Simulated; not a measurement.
Start from BeNi in the CsCl type structure (space group Pm-3m, No. 221; not spin-polarised; a cell from a computed database, its experimental status unchecked; relaxed with 0.1 eV smearing).

```
CELL_PARAMETERS angstrom
      2.58383     0.00000     0.00000
      0.00000     2.58383     0.00000
      0.00000     0.00000     2.58383
ATOMIC_POSITIONS crystal
  Be 0.00000 0.00000 0.00000
  Ni 0.50000 0.50000 0.50000
```

Cartesian axes are those of the cell as printed.

Level of theory: plane-wave PAW DFT at the PBEsol level (unnamed code 420 eV), spin-orbit coupling left out.

Perturbation: the cell is stretched by 2.52 % along y with no lateral relaxation, atoms relaxed at fixed cell.

Stress of the strained cell less that of the base (GPa, compression positive):
```
   -4.2     0.0     0.0
    0.0    -5.4     0.0
    0.0     0.0    -4.2
```

### Question
Which secant stiffness values (nonlinear terms included at this strain) does this give?

### Answer
−Δσ_ii/ε with ε = 0.0252: C22 ≈ 215 GPa, C12 ≈ 167 GPa and C23 ≈ 167 GPa.

No phonon test of stability was made. All final runs are without spin polarisation.
